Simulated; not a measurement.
The parent structure is CdF$_{2}$ in the fluorite structure (space group Fm-3m, No. 225; a = 5.481 Å). Axes: x, y, z lie along the cube axes.

Calculations: PBE, spin-orbit coupling left out.

Modification: an isotropic linear strain of −2.00 %, atoms relaxed at fixed cell.

Task: Predict the stress tensor and what it implies for the stiffness.

Result: Stress of the strained cell less that of the base (GPa, compression positive):
```
   6.55    0.00    0.00
   0.00    6.55    0.00
   0.00    0.00    6.55
```

Then B = −ΔP/(ΔV/V₀) with ΔV/V₀ = -0.0588 gives secant stiffness values (nonlinear terms included at this strain): B ≈ 111 GPa.

As a check, the harmonic strain energy −½ V₀ Δσ:ε is 17 meV/atom; the computed energy rise is 16 meV/atom.

Stability against distortions was not tested.
